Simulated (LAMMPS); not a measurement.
Simulation of Ni (fcc), a cell 117 Å long along the (110) normal (6440 atoms) with 55 % of it melted and the whole then held at 1560 K and zero normal pressure.

Computed with classical MD, pair style eam, the elements' _smf7.eam files (smf7); code LAMMPS.

interface speed (growth positive): 78 ± 4 m/s
direction: the crystal grows
cost: around 8 core-minutes (rough)

Potential: the _smf7.eam files of the LAMMPS distribution; the Cu file's header cites Foiles, Phys Rev B 32, 7685 (1985).

Uncertainties are statistical and leave out the potential's own error.
